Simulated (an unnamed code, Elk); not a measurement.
An unnamed-code input for a self-consistent single point of Rb2Te (Fm-3m, 3 atoms in the cell) (DFT, LDA (PW92), plane waves, PAW files made with PBE):

Unnamed-code input:
```yaml
crystal:
  lattice:
    - [0.000000, 4.281105, 4.281105]
    - [4.281105, 0.000000, 4.281105]
    - [4.281105, 4.281105, 0.000000]
  atoms:
    - { symbol: Rb, position: [0.250000, 0.250000, 0.250000] }
    - { symbol: Rb, position: [0.750000, 0.750000, 0.750000] }
    - { symbol: Te, position: [0.000000, 0.000000, 0.000000] }
basis:
  ecutwfc: 420.0
kpoints:
  mp_grid: { grid: [6, 6, 6] }
hamiltonian:
  xc: lda
  pseudopotentials: { paw: { folder: ./paw }, kind: paw }
scf:
  occupations: { method: fermi_dirac, width: 0.02 }
output:
  forces: true
  eigenvalues: true
  stress: true
```

### Question
Write the same calculation as an input for Elk.

### Answer
One input for the self-consistent ground state (others would do too). It prints no stress, which takes a further Elk run with task 440, and no forces, which are zero here by symmetry:

```
tasks
  0

rgkmax
  7.5

gmaxvr
  16.0

nxlo
  2

lorbcnd
  .true.

lmaxi
  2

swidth
  0.000734986

maxscl
  100

scale
  11.44115171

avec
    0.0000000000    0.7071067812    0.7071067812
    0.7071067812    0.0000000000    0.7071067812
    0.7071067812    0.7071067812    0.0000000000

sppath
  'species/'

atoms
  2
  'Rb.in'
  2
  0.2500000000  0.2500000000  0.2500000000    0.0 0.0 0.0
  0.7500000000  0.7500000000  0.7500000000    0.0 0.0 0.0
  'Te.in'
  1
  0.0000000000  0.0000000000  0.0000000000    0.0 0.0 0.0

ngridk
  6 6 6
```

Basis settings and potentials, where a program has them, do not carry over. This input uses DFT, LDA (PW92), all-electron FP-LAPW, Elk's shipped species files, APW+lo basis with extra local orbitals. LDA parametrisations can differ slightly between programs. Both were run: gap on the mesh 1.648 eV in the unnamed code and 1.654 in Elk.

On the unnamed code: the starting cell comes from a database of computed structures (which also holds hypothetical and non-ambient phases and stackings), without a prior relaxation at this level. Spin-orbit coupling is off.

On Elk: the starting cell comes from a database of computed structures (which also holds hypothetical and non-ambient phases and stackings), without a prior relaxation at this level. Spin-orbit coupling is off. Values depend on the basis (sphere radii, cutoffs, local orbitals), which need not be converged.
